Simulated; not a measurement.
Base system: a 10-atom supercell of ZnSnO3 (space group R3c, No. 161; a = 5.278 Å, c = 14.010 Å (hexagonal axes)) at its relaxed geometry.

Level of theory: PBEsol (plane waves to 420 eV, PAW, scalar-relativistic without spin-orbit coupling).

Modification: a neutral Sn interstitial (started 1.83 Å from the nearest host atom), atoms relaxed at fixed cell, starting from a slightly rattled geometry.

Question: Estimate the effect on the final site of the added atom.

Answer: The final site of the added atom is 5 O at 1.96–2.69 Å.

Question: How does this affect the largest displacement of a host atom from its site in the perfect cell?

Answer: The largest displacement of a host atom from its site in the perfect cell is 1.72 Å.

In so small a cell the defect repeats every few ångströms: this is an ordered compound, not a dilute defect. Held at the host's cell, it is under a pressure of about 45.5 GPa, which also shapes the final site and the displacements. Starting moments died away, wholly or in part, for Sn interstitial (started 1.83 Å from the nearest host atom); another magnetic solution may exist. The defect cell is spin-polarised and ends with 0.0 μB.

The program is a code for electronic structure.
